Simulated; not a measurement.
The reference is MoTe2 (space group P6_3/mmc, No. 194; a = 3.4340 Å, c = 13.3294 Å; layered, stacked along the Cartesian z axis). Axes: x lies along a and z along c of the hexagonal cell.

Calculations: PBEsol-D3(BJ), spin-orbit coupling left out.

Perturbation: every lattice vector is shortened by 1.20 %, atoms relaxed at fixed cell.

Question: Predict the stress tensor and what it implies for the stiffness.

Answer: Stress of the strained cell less that of the base (GPa, compression positive):
```
   2.83    0.00    0.00
   0.00    2.83    0.00
   0.00    0.00    2.20
```

Then B = −ΔP/(ΔV/V₀) with ΔV/V₀ = -0.0356 gives secant stiffness values (nonlinear terms included at this strain): B (at held cell shape, above the free-shape value) ≈ 74 GPa.

As a check, the harmonic strain energy −½ V₀ Δσ:ε is 6.7 meV/atom; the computed energy rise is 6.3 meV/atom.

Whether these cells are dynamically stable was not tested.
